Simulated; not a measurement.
ZrCl2 (R3m, No. 160), treated with r²SCAN-D4 (PAW).

Settings: plane-wave cutoff 500 eV, 14×14×14 k mesh, gaussian smearing 0.02 eV, scalar-relativistic PAW data made under PBE.

Cell (relaxed at this level):

ZrCl2 is modelled in the trigonal space group R3m, hexagonal axes (No. 160), Pearson symbol hR3. Cell: a = b = 3.397 Å, c = 19.692 Å, α = β = 90.00°, γ = 120.00°. Zr on 3a sees 6 Cl at 2.602 Å (trigonal prismatic). Cl1 on 3a has 3 Zr at 2.602 Å (trigonal pyramidal). Cl2 on 3a sees 3 Zr at 2.602 Å (trigonal pyramidal). (Neighbours: up to the widest gap in distance over summed covalent radii, below 1.35, at either atom; cation-cation and far metal-metal contacts left out.)
(The calculation used a cell of 3 atoms; values per cell refer to that cell.)

Q: What does this level give for the band gap?

A: 
- band gap: 1.12 eV (on the SCF k mesh)

Spin–orbit coupling is not included.

The computed numbers hold no vibrational or temperature effects.

The result took about 7 core-minutes (a rough figure).
